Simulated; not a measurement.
Take Zr in the hcp (Mg type) structure (space group P6_3/mmc, No. 194; a = 3.231 Å, c = 5.173 Å) as the base. Axes: x lies along a and z along c of the hexagonal cell.

Method: PBE (PAW, no spin-orbit coupling).

Free-standing slabs (1 atom(s) a layer) normal to the z axis with 15 Å of vacuum; in-plane cell held at bulk.

One change was made to it. Results:

```json
[
 {"quantity": "excess energy per area of both faces (slab less bulk energy over the cell's area: twice a surface energy) (uncertain by up to 0.04 J/m²)", "base": "–", "after": "3.05 J/m²"},
 {"quantity": "shortest interatomic distance", "base": "3.189 Å", "after": "2.965 Å"},
 {"quantity": "band gap", "base": "zero", "after": "zero"}
]
```

Task: Which of these changes matches the shifts?
A) 2 layers
B) 7 layers
C) 3 layers
D) 5 layers

Result: A, 2 layers. For comparison, the shortest interatomic distance in the other runs: 5 layers gives 3.051 Å; 7 layers gives 3.059 Å; 3 layers gives 3.113 Å.

The excess energy carries the mismatch between the slab's and the bulk's meshes. Stability against distortions was not tested. All final runs are without spin polarisation.
